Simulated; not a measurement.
# Gaps of 9 crystals under uniaxial stress along [001]

Cells relaxed with PBEsol to the stress (compression positive), bands by r2SCAN with spin-orbit coupling, rigid bands (plane waves, PAW). The strain is along the load.

| Crystal | gap unloaded (eV) | tension (GPa) | strain (%) | gap (eV) | compression (GPa) | strain (%) | gap (eV) |
|---|---|---|---|---|---|---|---|
| diamond-structure Si (Fd-3m) | 0.745 | -1.80 | 1.45 | 0.652 | 1.80 | -1.53 | 0.523 |
| zincblende CdTe (F-43m) | 1.006 | -0.50 | 1.99 | 0.959 | 1.50 | -8.03 | 0.903 |
| zincblende InP (F-43m) | 1.089 | -1.00 | 1.70 | 1.020 | 3.00 | -6.24 | 0.938 |
| zincblende SiC (F-43m) | 1.711 | -5.00 | 1.53 | 1.611 | 5.00 | -1.62 | 1.486 |
| zincblende GaP (F-43m) | 1.806 | -1.40 | 1.40 | 1.725 | 1.40 | -1.47 | 1.622 |
| zincblende ZnSe (F-43m) | 1.822 | -0.80 | 1.56 | 1.775 | 2.40 | -5.62 | 1.745 |
| zincblende GaN (F-43m) | 2.166 | -4.00 | 2.25 | 2.067 | 4.00 | -2.58 | 2.112 |
| zincblende ZnS (F-43m) | 2.770 | -1.00 | 1.66 | 2.720 | 3.00 | -6.01 | 2.666 |
| zincblende AlN (F-43m) | 3.931 | -4.50 | 2.36 | 3.833 | 4.50 | -2.92 | 3.725 |

Problem. Work out the change of the gap per unit strain on each side. Which crystal answers most strongly to tension, and does the size follow the gap?

Solution. 
| Crystal | tension (eV) | compression (eV) |
|---|---|---|
| Si (Fd-3m) | -6.4 | 15 |
| CdTe (F-43m) | -2.4 | 1.3 |
| InP (F-43m) | -4.1 | 2.4 |
| SiC (F-43m) | -6.5 | 14 |
| GaP (F-43m) | -5.8 | 13 |
| ZnSe (F-43m) | -3.0 | 1.4 |
| GaN (F-43m) | -4.4 | 2.1 |
| ZnS (F-43m) | -3.0 | 1.7 |
| AlN (F-43m) | -4.2 | 7.1 |

Strongest under tension, with those that 0.01 eV in the gaps can't tell from it: Si (Fd-3m), SiC (F-43m), GaP (F-43m). The rank correlation of the size under tension with the unloaded gap is -0.18. In 9 of 9 crystals the two values differ in sign, which marks a turning point of the gap near zero load.

Gaps are resolved to about 0.01 eV, and the values are means up to the load shown; the lowest valley can differ between crystals and loads. Every relaxation keeps its starting phase, so transitions and fracture can't show.

GaN (F-43m) is not the form stable at room temperature and pressure; it is a metastable, high-pressure, high- or low-temperature or hypothetical form. AlN (F-43m) is not the form stable at room temperature and pressure; it is a metastable, high-pressure, high- or low-temperature or hypothetical form.
